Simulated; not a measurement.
```
CELL_PARAMETERS angstrom
      2.91003     0.00000     0.00000
     -1.45501     2.52016     0.00000
      0.00000     0.00000    23.70536
ATOMIC_POSITIONS crystal
  Ti 0.00000 0.00000 0.99963
  Ti 0.33333 0.66667 0.09965
  Ti 0.66667 0.33333 0.19943
  Ti 0.00000 0.00000 0.29974
  Ti 0.33333 0.66667 0.40000
  Ti 0.66667 0.33333 0.50026
  Ti 0.00000 0.00000 0.60057
  Ti 0.33333 0.66667 0.70035
  Ti 0.66667 0.33333 0.80037
  Ti 0.33333 0.66667 0.90000
```

Computed with PBE (plane waves to 420 eV, PAW). No spin–orbit coupling; the runs are not spin-polarised. Its k-point mesh 27×27×5, Fermi–Dirac width 0.1 eV.

### Question
This stack holds a planar fault. Which, and at what energy?

### Answer
1 × extrinsic fault in 3C of Ti (in a parent form that need not be the stable one), layers hccccccchc; about -120 mJ/m² each.
